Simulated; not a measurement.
A structure of (Al,Ga)N alloy cell AlGaN2 (wurtzite start) off equilibrium:

```yaml
crystal:
  lattice:
    - [6.34680, 0.00000, 0.00000]
    - [0.00000, 5.49548, -0.00010]
    - [0.00000, -0.00010, 5.11741]
  atoms:
    - { symbol: Ga, position: [0.00354, 0.33484, 0.99932] }
    - { symbol: Ga, position: [0.49646, 0.33484, 0.99932] }
    - { symbol: Al, position: [0.25000, 0.83432, 0.99941] }
    - { symbol: Ga, position: [0.75000, 0.82936, 0.99864] }
    - { symbol: Al, position: [0.25000, 0.16449, 0.49930] }
    - { symbol: Ga, position: [0.75000, 0.16720, 0.49642] }
    - { symbol: Al, position: [0.49743, 0.66737, 0.49852] }
    - { symbol: Al, position: [0.00257, 0.66737, 0.49852] }
    - { symbol: N, position: [0.00713, 0.33759, 0.38334] }
    - { symbol: N, position: [0.49287, 0.33759, 0.38334] }
    - { symbol: N, position: [0.25000, 0.83507, 0.37434] }
    - { symbol: N, position: [0.75000, 0.82313, 0.38337] }
    - { symbol: N, position: [0.25000, 0.15764, 0.87146] }
    - { symbol: N, position: [0.75000, 0.16792, 0.88051] }
    - { symbol: N, position: [0.49297, 0.67063, 0.87109] }
    - { symbol: N, position: [0.00703, 0.67063, 0.87109] }
```

Level of theory: PBE (plane waves to 420 eV, PAW). Spin–orbit coupling is left out. Its k-point mesh 3×4×4, Fermi–Dirac width 0.01 eV.

### Question
What forces act on the atoms (eV/Å, in the order given), and what is the pressure?

### Answer
```csv
atom,Fx,Fy,Fz
Ga1,-0.041,-0.043,-0.042
Ga2,0.041,-0.043,-0.042
Al3,0.000,-0.026,-0.029
Ga4,0.000,0.094,-0.029
Al5,0.000,-0.050,-0.089
Ga6,0.000,-0.019,0.095
Al7,-0.089,0.058,-0.077
Al8,0.089,0.058,-0.077
N9,0.006,-0.004,0.092
N10,-0.006,-0.004,0.092
N11,0.000,-0.033,0.024
N12,0.000,-0.012,0.101
N13,0.000,-0.066,-0.056
N14,0.000,0.000,0.035
N15,-0.029,0.046,0.001
N16,0.029,0.046,0.001
```

Pressure: 0.66 GPa.
